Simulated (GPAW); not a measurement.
**Several settings converged on Cr (P4/nmm, 2 atoms in the cell)**

```
Cr
1.0
    2.87136     0.00000     0.00000
    0.00000     2.87136     0.00000
    0.00000     0.00000     2.87136
Cr
2
Direct
  0.00000   0.00000   0.01741
  0.50000   0.50000   0.50000
```
Moments meant for the start (each program seeds them in its own way; μB, in the order of the atoms Cr Cr): 1.5 -1.5.

Base method: PBE, GPAW PAW datasets PBE (gpaw-data 1.0.1) (plane waves; GPAW 25.7.0).

Base settings: spinpol = true; mode = pw; ecut = 800 eV; xc = PBE; kpts = 5 5 5; mesh shift (steps) = 0 0 0; occupations.name = fermi-dirac; occupations.width = 0.1 eV; nbands = -8; convergence.density = 1e-05 e/electron.

The count of work is k-points × plane waves × bands × iterations; it is no time. 

**The k-point mesh**

The second cell is the first with its lattice scaled by 0.98.

Only quantities that move along the ladder and can be compared are tabulated.

The magnetic state is not the same in all runs (site moments differ, or a search went on to a lower state), so steps between rows are not convergence errors alone.

The pressures tell two states apart: 5 5 5 and 9 9 9 lie near 0 GPa, and the other meshes, the last step among them, at -6 to -7 GPa. The last step is in the higher state, 24 meV/atom above 9 9 9, so it is no converged reference, and the jumps between the two groups come mostly from the change of state, not from the mesh's sampling error.

| kpts | free energy less the last step's (meV/atom) | energy of the compressed cell less the first (meV/atom) | pressure (GPa) | largest difference of a force vector from the last step's (eV/Å) | count of work / last |
|---|---|---|---|---|---|
| 2 2 2 | 703.39 | -2.42 | -7.08 | 0.152 | 0.047 |
| 4 4 4 | -48.04 | -1.26 | -6.21 | 0.080 | 0.17 |
| 5 5 5 | -19.03 | 29.80 | 1.01 | 0.019 | 0.18 |
| 7 7 7 | 4.45 | 1.46 | -6.51 | 0.031 | 0.33 |
| 9 9 9 | -23.58 | 23.49 | -0.51 | 0.057 | 1.1 |
| 10 10 10 | 0.00 | 0.69 | -6.77 | 0.000 | 1.0 |

Coarsest kpts that holds the forces within 0.01 eV/Å: not settled: the last two steps still differ by 0.057 eV/Å, over half the tolerance, so the ladder does not show it.

Coarsest kpts that holds the free energy within 5 meV/atom: not settled: the last two steps still differ by 24 meV/atom, over half the tolerance, so the ladder does not show it.

Coarsest kpts that holds the energy of the compressed cell less the first within 1 meV/atom: not settled: the last two steps still differ by 23 meV/atom, over half the tolerance, so the ladder does not show it.

**The k-point mesh at a smearing width of 0.05 eV**

In this ladder: occupations.width = 0.05 eV.

Only quantities that move along the ladder and can be compared are tabulated.

The magnetic state is not the same in all runs (site moments differ, or a search went on to a lower state), so steps between rows are not convergence errors alone.

By its pressure, the 4 4 4 run ended in another magnetic state than the finer meshes, so its row shows no plain sampling error.

```tsv
kpts	free energy less the last step's (meV/atom)	pressure (GPa)	largest difference of a force vector from the last step's (eV/Å)	count of work / last
4 4 4	-23.94	-7.80	0.124	0.047
6 6 6	-1.43	-0.60	0.040	0.10
9 9 9	1.63	-0.38	0.002	0.20
10 10 10	0.65	0.12	0.010	0.28
15 15 15	0.00	-0.05	0.000	1.0
```

Coarsest kpts that holds the free energy within 5 meV/atom of the last step, with all finer ones: 6 6 6, at 0.10 of the last step's count of work; the step before is off by 24 meV/atom.

Coarsest kpts that holds the forces within 0.02 eV/Å of the last step, with all finer ones: 9 9 9, at 0.20 of the last step's count of work; the step before is off by 0.040 eV/Å.

Coarsest kpts that holds the pressure within 0.5 GPa of the last step, with all finer ones: 9 9 9, at 0.20 of the last step's count of work; the step before is off by 0.55 GPa.

**The setting conv density**

Moved along: convergence.energy, convergence.eigenstates.

The mesh stays at the base's, so the ladder's end is converged at best in this setting alone.

Only quantities that move along the ladder and can be compared are tabulated.

| convergence.density | pressure (GPa) | largest difference of a force vector from the last step's (eV/Å) |
|---|---|---|
| 0.01 e/electron | -1.60 | 0.059 |
| 0.001 e/electron | 0.65 | 0.001 |
| 0.0001 e/electron | 0.98 | 0.003 |
| 1e-05 e/electron | 1.01 | 0.000 |
| 1e-07 e/electron | 1.02 | 0.000 |

Coarsest convergence.density that holds the forces within 0.02 eV/Å of the last step, with all finer ones: 0.001 e/electron; the step before is off by 0.059 eV/Å.

Coarsest convergence.density that holds the pressure within 0.2 GPa of the last step, with all finer ones: 0.0001 e/electron; the step before is off by 0.37 GPa.

On the base run: the starting cell has typed, rounded lattice constants, without a prior relaxation at this level. Its lattice was rescaled by up to half a per cent. One atom was moved a little off its site on purpose. The magnetic order is the one reached from the typed start; others were not searched systematically. Without a gap this mesh is coarse (it stands for a supercell whose shortest vector is 14 Å).
